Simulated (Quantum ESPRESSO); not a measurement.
## σxx against uniaxial strain in zinc-blende ZnSe (space group 216): C11 (Quantum ESPRESSO, PBE)

```
ZnSe
1.0
    0.00000     2.86813     2.86813
    2.82511     0.00000     2.86813
    2.82511     2.86813     0.00000
Zn Se
1 1
Direct
  0.00000   0.00000   0.00000
  0.75000   0.75000   0.75000
```

Method of the run: PBE, GBRV 1.5 ultrasoft (PBE) pseudopotentials (plane waves; Quantum ESPRESSO). Settings: ecutwfc = 65 Ry; ecutrho = 325 Ry; occupations = smearing; smearing = fermi-dirac; degauss = 0.000734986 Ry; potentials = {Zn: zn_pbe_v1.uspp.F.UPF, Se: se_pbe_v1.uspp.F.UPF}; K_POINTS = automatic 12 12 12 0 0 0; conv_thr = 1e-10 Ry; mixing_beta = 0.7. The cell above is the first row's. The rows stretch one cube axis (x) by the strain ε and hold the other two. Stress is positive in tension. In all rows fractional positions and the k mesh are held.

| ε (%) | σxx (GPa) |
|---|---|
| -1.5 | ? |
| -1.0 | -0.71 |
| -0.5 | -0.31 |
| 0.0 | 0.09 |
| 0.5 | 0.48 |
| 1.0 | 0.87 |
| 1.5 | 1.26 |
| 2.0 | 1.64 |

Taking a parabola for σxx over the 7 complete rows: Least squares gives σxx = 0.088 + 0.7907·ε - 0.0071·ε². Residuals (row less fit): 0.000, -0.001, 0.002, -0.002, -0.002, 0.002, -0.001; standard error 0.002 (degrees of freedom: 4). The slope at ε = 0, 0.7907 GPa per cent, gives C11 ≈ 100 × 0.7907 = 79 GPa, for the static lattice.

Question: Predict the withheld σxx at ε = -1.5 from the fit, and compare with the calculation.

Answer: σxx = 0.088 + 0.7907 × (-1.5) - 0.0071 × (-1.5)² = -1.114 GPa. The calculation gives -1.13 GPa, 0.016 GPa below the prediction (0.6 % of the range of σxx in the table). The row lies outside the fitted rows, so this is an extrapolation. The miss is still far above the fit's standard error of 0.002 GPa, so it may be numerical (at a fixed cutoff the set of plane waves changes with the cell) and shouldn't be read as physical curvature.

Carrying the step between the two nearest rows on in a straight line would have given -1.11, off by 0.02; series whose last step already gives the withheld value aren't shown. The reference cell has the volume at which an earlier scan in this program and functional put its minimum by a fit. The runs keep the symmetry of the cell, so they don't test it for distortions. The unstrained cell stands at a pressure of -0.09 GPa, and the constants belong to that pressure. By symmetry this strain leaves no force on the atoms; the largest in the rows is 0.000 eV/Å. Cutoffs and mesh are single choices, not tested for convergence of this quantity. Series in which a gap closes are not shown. Strain series were run only where this level's volume lies within 10 % of a first guess from the measured size.
